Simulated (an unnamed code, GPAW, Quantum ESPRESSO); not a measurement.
**One structure in several programs: RbAs2Rh2 (I4/mmm, 5 atoms in the cell)**

Self-consistent single point.

```xyz
5
Lattice="-2.0072 2.0072 7.0197 2.0072 -2.0072 7.0197 2.0072 2.0072 -7.0197" Properties=species:S:1:pos:R:3 pbc="T T T"
Rb     0.0000     0.0000     0.0000
As     0.0000     0.0000     4.8765
As     0.0000     0.0000     9.1630
Rh     0.0000     2.0072     3.5099
Rh     2.0072     0.0000     3.5099
```

All programs got the same cell, k-point mesh and kind of occupations (in the unnamed code's words: kpoints.mp_grid.grid = 6 6 6; scf.occupations.method = gaussian; scf.occupations.width = 0.1 eV); potentials, basis and cutoffs are each program's usual ones.

```csv
code,model,pressure (GPa),largest force (eV/Å),cutoff
GPAW,"PBEsol, GPAW PAW datasets PBEsol (made by gpaw-setup)",-0.96,0.056,600 eV
unnamed code,"PBEsol, PAW files made with PBE",-1.94,0.125,default
Quantum ESPRESSO,"PBEsol, GBRV 1.5 ultrasoft (PBESOL) pseudopotentials",-1.80,0.021,40 Ry
```

The spread over the programs that give each value: pressure within 0.98 GPa; largest force within 0.104 eV/Å.

The starting cell comes from a database of computed structures (which also holds hypothetical and non-ambient phases and stackings), without a prior relaxation at this level. On the unnamed code's run: Spin polarisation is off; with an odd number of electrons in the cell that forces a metal, and a magnetic state may lie lower.

**Question.** Why do the programs differ, and what cannot be compared?

**Answer.** Differences of this kind can come from the potentials, where these differ, and from what each basis and cutoff leave unconverged. The valence holds different numbers of electrons (GPAW 49, the unnamed code 73, Quantum ESPRESSO 49). The zero of total energies and Fermi levels follows the potentials and each program's conventions, so they are not compared here. The unnamed code's pressure is given at a fixed set of plane waves, as the other plane-wave codes print theirs; with its correction for the finite basis it is -1.90 GPa.

Left out of this page: ABINIT (stopped by limits of time or memory); Elk (not drawn, or without a comparable value); FLEUR (with a known weakness of the program); SIESTA (unsound by tests on forces, stress, charge or solver warnings).

Keys are those of the unnamed code.
